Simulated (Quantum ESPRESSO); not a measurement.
Output of a Quantum ESPRESSO run (abridged):

```
     Message from routine setup:
     using ibrav=0 with symmetry is DISCOURAGED, use correct ibrav instead
     G-vector sticks info
     --------------------
     sticks:   dense  smooth     PW     G-vecs:    dense   smooth      PW
     Sum         691     691    211                12051    12051    2085

     bravais-lattice index     =            0
     lattice parameter (alat)  =       5.4644  a.u.
     unit-cell volume          =     115.3748 (a.u.)^3
     number of atoms/cell      =            2
     number of atomic types    =            2
     number of electrons       =         8.00
     number of Kohn-Sham states=            6
     kinetic-energy cutoff     =      85.0000  Ry
     charge density cutoff     =     340.0000  Ry
     scf convergence threshold =      1.0E-10
     mixing beta               =       0.7000
     number of iterations used =            8  plain     mixing
     Exchange-correlation= SLA  PW   NOGX NOGC
                           (   1   4   0   0   0   0   0)

     crystal axes: (cart. coord. in units of alat)
               a(1) = (   0.000000   0.707107   0.707107 )
               a(2) = (   0.707107   0.000000   0.707107 )
               a(3) = (   0.707107   0.707107   0.000000 )

     reciprocal axes: (cart. coord. in units 2 pi/alat)
               b(1) = ( -0.707107  0.707107  0.707107 )
               b(2) = (  0.707107 -0.707107  0.707107 )
               b(3) = (  0.707107  0.707107 -0.707107 )

     ./Al.upf
     Pseudo is Norm-conserving + core correction, Zval =  3.0
     Using radial grid of 1854 points,  6 beta functions with:

     ./N.upf
     Pseudo is Norm-conserving + core correction, Zval =  5.0
     Using radial grid of 1058 points,  4 beta functions with:

     atomic species   valence    mass     pseudopotential
     Al                3.00    26.98150     Al( 1.00)
     N                 5.00    14.00700     N ( 1.00)

     48 Sym. Ops., with inversion, found

   Cartesian axes

     site n.     atom                  positions (alat units)
         1        Al     tau(   1) = (   0.7071068   0.7071068   0.7071068  )
         2        N      tau(   2) = (   0.0000000   0.0000000   0.0000000  )

     number of k points=    47
                       cart. coord. in units 2pi/alat
        k(    1) = (   0.0000000   0.0000000   0.0000000), wk =   0.0020000
        k(    2) = (   0.0707107   0.0707107  -0.0707107), wk =   0.0160000
        k(    3) = (   0.1414214   0.1414214  -0.1414214), wk =   0.0160000
   [... 44 lines left out ...]

     Dense  grid:    12051 G-vectors     FFT dimensions: (  36,  36,  36)

     Initial potential from superposition of free atoms

     starting charge       7.9978, renormalised to       8.0000

     Self-consistent Calculation

     iteration #  1     ecut=    85.00 Ry     beta= 0.70
     Davidson diagonalization with overlap
     ethr =  1.00E-02,  avg # of iterations =  3.5

     total energy              =     -25.48441943 Ry
     estimated scf accuracy    <       0.43125232 Ry

     iteration #  2     ecut=    85.00 Ry     beta= 0.70
     Davidson diagonalization with overlap
     ethr =  5.39E-03,  avg # of iterations =  2.3

     total energy              =     -25.62441115 Ry
     estimated scf accuracy    <       0.26541536 Ry

     iteration #  3     ecut=    85.00 Ry     beta= 0.70
     Davidson diagonalization with overlap
     ethr =  3.32E-03,  avg # of iterations =  2.0

     total energy              =     -25.66663384 Ry
     estimated scf accuracy    <       0.00297942 Ry

   [... 9 blocks of this kind left out ...]

     iteration # 13     ecut=    85.00 Ry     beta= 0.70
     Davidson diagonalization with overlap
     ethr =  4.88E-12,  avg # of iterations =  2.1

     total energy              =     -25.66921903 Ry
     estimated scf accuracy    <          1.8E-10 Ry

     iteration # 14     ecut=    85.00 Ry     beta= 0.70
     Davidson diagonalization with overlap
     ethr =  2.22E-12,  avg # of iterations =  1.0

     End of self-consistent calculation

          k = 0.0000 0.0000 0.0000 (  1471 PWs)   bands (ev):

    -6.6561  10.4291  10.4291  10.4291  15.7213  22.4192

          k = 0.0707 0.0707-0.0707 (  1501 PWs)   bands (ev):

    -6.4553   9.4297  10.3143  10.3143  16.3446  21.5159

   [... 45 blocks of this kind left out ...]

     highest occupied, lowest unoccupied level (ev):    10.4291   14.5941

!    total energy              =     -25.66921903 Ry
     estimated scf accuracy    <          7.0E-11 Ry

     The total energy is the sum of the following terms:
     one-electron contribution =       2.77947280 Ry
     hartree contribution      =       4.51257824 Ry
     xc contribution           =      -8.55887614 Ry
     ewald contribution        =     -24.40239393 Ry

     convergence has been achieved in  14 iterations

     Forces acting on atoms (cartesian axes, Ry/au):

     atom    1 type  1   force =     0.00000000    0.00000000    0.00000000
     atom    2 type  2   force =     0.00000000    0.00000000    0.00000000

     Total force =     0.000000     Total SCF correction =     0.000000

          total   stress  (Ry/bohr**3)                   (kbar)     P=     -154.58
  -0.00105081   0.00000000   0.00000000         -154.58        0.00        0.00
   0.00000000  -0.00105081  -0.00000000            0.00     -154.58       -0.00
   0.00000000   0.00000000  -0.00105081            0.00        0.00     -154.58

   JOB DONE.
```

Task: Reconstruct the input of this run.

Result: Other spellings and defaults could give the same log, and not every line can be read from it. The input that was run (DFT, LDA (PW92), plane waves, PseudoDojo standard norm-conserving (LDA) pseudopotentials):

```fortran
&CONTROL
 calculation = 'scf'
 prefix = 'pwscf'
 outdir = './tmp'
 pseudo_dir = './'
 tprnfor = .true.
 tstress = .true.
/
&SYSTEM
 ibrav = 0
 nat = 2
 ntyp = 2
 ecutwfc = 85
 occupations = 'fixed'
 nbnd = 6
/
&ELECTRONS
 conv_thr = 1.0d-10
 mixing_beta = 0.7
/
ATOMIC_SPECIES
Al    26.9815  Al.upf
N     14.0070  N.upf
CELL_PARAMETERS {angstrom}
   0.00000000     2.04469300     2.04469300
   2.04469300     0.00000000     2.04469300
   2.04469300     2.04469300     0.00000000
ATOMIC_POSITIONS {crystal}
Al    0.50000000    0.50000000    0.50000000
N     0.00000000    0.00000000    0.00000000
K_POINTS {automatic}
10 10 10  0 0 0
```

The starting cell comes from a database of computed structures (which also holds hypothetical and non-ambient phases and stackings), without a prior relaxation at this level. Its lattice was rescaled by up to half a per cent. With a pressure of about -15 GPa the cell is away from its equilibrium volume at this level.
